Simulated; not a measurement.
Band-edge transport in semiconductors and insulators: ZnSe (F-43m) under several functionals (unnamed code with spin-orbit coupling). The PBE cell:

```cif
data_SeZn
_chemical_formula_sum 'Zn1 Se1'
_space_group_name_H-M_alt 'P 1'
_space_group_IT_number 1
_cell_length_a 4.05355
_cell_length_b 4.05355
_cell_length_c 4.05355
_cell_angle_alpha 60.000
_cell_angle_beta 60.000
_cell_angle_gamma 60.000
loop_
_space_group_symop_operation_xyz
  'x, y, z'
loop_
_atom_site_label
_atom_site_type_symbol
_atom_site_fract_x
_atom_site_fract_y
_atom_site_fract_z
_atom_site_occupancy
Zn1 Zn 0.00000 0.00000 0.00000 1
Se1 Se 0.75000 0.75000 0.75000 1
```

```json
[
 {"Functional": "PBE", "cell relaxed with": "PBE", "volume (Å³/atom)": "23.55", "band gap": "1.03 eV", "electron conductivity mass": "0.098 mₑ", "hole conductivity mass": "0.72 mₑ", "Seebeck coefficient, n-type 1e19 cm⁻³": "-64 μV/K"},
 {"Functional": "PBEsol", "cell relaxed with": "PBEsol", "volume (Å³/atom)": "22.35", "band gap": "1.11 eV", "electron conductivity mass": "0.100 mₑ", "hole conductivity mass": "0.66 mₑ", "Seebeck coefficient, n-type 1e19 cm⁻³": "-64 μV/K"}
]
```

For the band gap, PBE gives 1.03 eV and PBEsol 1.11 eV: PBE lies 8 % below.

Masses are for dilute carriers at 300 K, harmonic means over directions unless an axis is named. Seebeck coefficients are for the stated density at 300 K, with one relaxation time for all states and whether or not that doping can be reached.
